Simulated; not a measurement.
End structure of one CO on a Cu slab with (111) faces (15 atoms a cell, 5 planes), at the in-plane lattice given, started with C 1.8 Å from Cu:

```xyz
17
Lattice="4.4213 0.0000 0.0000 2.2107 3.8290 0.0000 0.0000 0.0000 28.5000" Properties=species:S:1:pos:R:3 pbc="T T T"
Cu     5.1582     1.2763     8.0000
Cu     0.0000     0.0000    10.0842
Cu     1.4679    -0.0094    12.1814
Cu     5.1767     1.2750    14.2821
Cu    -0.0017    -0.0013    16.3084
Cu     2.9476     2.5527     8.0000
Cu     2.2107     1.2763    10.0842
Cu     3.6933     1.2755    12.1815
Cu     2.9363     2.5342    14.2822
Cu     2.2090     1.2752    16.4755
Cu     2.9476     0.0000     8.0000
Cu     4.4213     2.5527    10.0842
Cu     1.4680     2.5603    12.1815
Cu     2.9362     0.0158    14.2818
Cu     4.4197     2.5513    16.3086
C      2.2079     1.2707    18.3213
O      2.2070     1.2687    19.4713
```

Set-up: 17 atoms; mesh 9x9x1; 0.1 eV smearing; dipole correction on; 6 atoms held, the rest relaxed; no symmetry held; no spin, no spin-orbit, no U, no dispersion correction.

A negative energy means that adsorption releases energy.

Predict the work function of the top face from PBE run with an electronic-structure code.

4.82 eV

By how much does CO shift the top vacuum level relative to the bottom one, compared with the same slab when clean, in PBE?

Hardly at all: by less than 0.01 eV

Give the adsorption energy against CO(g) at the level PBE.

-0.71 eV
